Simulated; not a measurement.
Base system: MnSi (space group P2_13, No. 198; a = 4.5182 Å; ferromagnetic). Axes: x, y, z lie along the cube axes.

Level of theory: PBE, scalar-relativistic without spin-orbit coupling, earlier PAW set.

Strains are applied to the cell and any free atomic positions relax; under biaxial strain the out-of-plane vector relaxes too.

One change was made to it. Results:

The pressure (mean of the normal stresses, compression positive) goes from zero to 14.8 GPa; the volume per atom drops by 0.68 Å³ to 10.85 Å³; the energy grows by 68 meV/atom; the largest site moment decreases by 0.19 μB, from 0.98 μB to 0.79 μB.

Task: Which of these changes matches the shifts?
(A) biaxial strain +4.18 %, plane normal [001], relaxed out of plane
(B) biaxial strain −4.44 %, plane normal [001], relaxed out of plane
(C) biaxial strain +0.61 %, plane normal [110], relaxed out of plane
(D) isotropic strain −1.43 %
(E) biaxial strain −0.57 %, plane normal [001], relaxed out of plane

Result: B, biaxial strain −4.44 %, plane normal [001], relaxed out of plane. For comparison, the energy relative to the base in the other runs: biaxial strain +0.61 %, plane normal [110], relaxed out of plane gives +1.2 meV/atom; isotropic strain −1.43 % gives +14 meV/atom; biaxial strain +4.18 %, plane normal [001], relaxed out of plane gives +50 meV/atom; biaxial strain −0.57 %, plane normal [001], relaxed out of plane gives +1.0 meV/atom.

Other magnetic orders, which the real material may have, were not ruled out. Without a gap, meshes like the base's 10×10×10 leave anisotropic stresses uncertain by several tenths of a GPa, and small strain energies with them. Stability against distortions was not tested.
